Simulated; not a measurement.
Results of RPBE (plane waves, PAW) for A15 Cr3Si.

Settings: plane-wave cutoff 520 eV, 12×12×12 k mesh, Fermi–Dirac smearing 0.05 eV, no spin polarisation, scalar-relativistic PAW data made under PBE.

Pressure at four volumes; x = ln(V/11.708 Å³). One pressure is withheld.

| V (Å³/atom) | x | P (GPa) |
|---|---|---|
| 11.006 | -0.0618 | ? |
| 11.240 | -0.0408 | 10.39 |
| 11.708 | 0.0000 | 0.01 |
| 12.411 | 0.0583 | -11.98 |

Problem. Pass a parabola P(x) through the three rows shown, estimate the bulk modulus and its pressure derivative near zero pressure, and predict the withheld pressure.

Solution. Slopes between the rows: (0.01 − (10.39))/(0.0000 − (-0.0408)) = -254.41 and (-11.98 − (0.01))/(0.0583 − (0.0000)) = -205.66 GPa. Their difference over the span 0.0991 is c = 48.75/0.0991 = 491.9 GPa, so P(x) = 10.39 + (-254.41)(x − (-0.0408)) + 491.9 (x − (-0.0408))(x − (0.0000)). At the middle row B = −dP/dx = −[-254.41 + 491.9 × 0.0408] = 234.3 GPa, and B′ = dB/dP = 2c/B = 4.2. At x = -0.0618 the parabola gives 16.37 GPa; the run gives 16.47 GPa. The Birch–Murnaghan fit to the energies at all volumes has B0 = 233 GPa and B′ = 4.3.

The program is a quantum-chemistry and plane-wave code.
